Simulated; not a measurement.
Take ZrO$_{2}$ (space group Pca2_1, No. 29; a = 5.2566 Å, b = 5.0501 Å, c = 5.0704 Å) as the base.

Method: PBEsol, PAW, cutoff 420 eV, without spin-orbit coupling.

One change was made to it. Results:

| quantity | base | after |
|---|---|---|
| volume per atom | 11.22 Å³ | 13.75 Å³ |
| band gap | 3.86 eV | 0.18 eV |

**Question.** Name the change that was made.
A) Zr → Cr
B) O → F
C) O → Cl

**Answer.** B, O → F. For comparison, the volume per atom in the other runs: O → Cl gives 21.67 Å³; Zr → Cr gives 9.14 Å³.

Whether these cells are dynamically stable was not tested. As relaxed here, ZrF2 and ZrCl2 are hypothetical phases, not in the database extracts checked. For CrO2 in this form, whether it has been made was not checked. No Hubbard U is applied and CrO2 was started ferromagnetic and ended so; another magnetic order could change its gap and moments. Spin-polarised in the final run: CrO2; the other runs are not, so a magnetic state of ZrF2 and ZrCl2, whose Zr keeps two d electrons, isn't ruled out and could change their gaps. ZrF2 (to Pbcn), ZrCl2 (to Pbcn) and CrO2 (to Pbcn) changed shape or symmetry markedly on relaxing and may have left the parent's structure type. This is not the structure that ZrO2 has at room temperature and ambient pressure. A zero or small gap of ZrF2 and ZrCl2 can be the functional's error rather than a property of the material.
